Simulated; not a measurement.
The parent structure is HfC in the rock salt structure (space group Fm-3m, No. 225; a = 4.6071 Å; relaxed with 0.1 eV smearing). Axes: x, y, z lie along the cube axes.

Calculations: plane-wave PAW DFT at the PBEsol level (unnamed code 420 eV), without spin-orbit coupling.

Strains are applied to the cell and any free atomic positions relax; under biaxial strain the out-of-plane vector relaxes too.

One change was made to it. Results:

```json
[
 {"quantity": "pressure (mean of the normal stresses, compression positive)", "base": "0.0 GPa", "after": "2.1 GPa"},
 {"quantity": "shortest interatomic distance", "base": "2.304 Å", "after": "2.292 Å"},
 {"quantity": "energy relative to the base (free energy F)", "base": "0 meV/atom", "after": "+1.2 meV/atom"}
]
```

Task: Name the change that was made.
(A) biaxial strain +2.00 %, plane normal [001], relaxed out of plane
(B) biaxial strain −1.50 %, plane normal [001], relaxed out of plane
(C) biaxial strain −3.00 %, plane normal [001], relaxed out of plane
(D) biaxial strain −0.50 %, plane normal [001], relaxed out of plane

Result: D, biaxial strain −0.50 %, plane normal [001], relaxed out of plane. For comparison, the energy relative to the base in the other runs: biaxial strain −1.50 %, plane normal [001], relaxed out of plane gives +11 meV/atom; biaxial strain −3.00 %, plane normal [001], relaxed out of plane gives +46 meV/atom; biaxial strain +2.00 %, plane normal [001], relaxed out of plane gives +17 meV/atom.

No phonon test of stability was made. All final runs are without spin polarisation.
